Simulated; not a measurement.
Cubic perovskite CsPbF3: band gap by level of theory

No measured value is used here.

```csv
level (code),value (eV),cell (Å³/atom)
LDA+SOC,1.46 (direct),22.12
PBEsol+SOC,1.52 (direct),22.26
HSE06+SOC,2.60 (direct),22.12
PBE0,4.60,23.03
Hartree–Fock,9.91,22.12
G0W0@PBEsol,4.72 ± 0.02,21.77
```

Computed values are for a static lattice. Spin–orbit coupling is included only where a level's name says +SOC; with heavier elements it mostly lowers gaps and can invert bands.  A ± on a computed value is a rough bar: the spread of its extrapolation, a floor set from checks against published values, or a statistical error. PBEsol+SOC, PBE0: the relaxation could not lower the start's symmetry, so the cell can be a saddle point above a distorted one. Values are at a fixed cell, not relaxed at this level and not confirmed as the measured one; PBEsol+SOC at the level's own equilibrium cell; PBE0 at the level's own equilibrium cell; G0W0@PBEsol at the measured cell. Cutoffs and k meshes differ between the levels. The program's density-functional and Hartree–Fock values are scalar-relativistic unless marked +SOC, with PAW data made under PBE.

The program is a first-principles code.
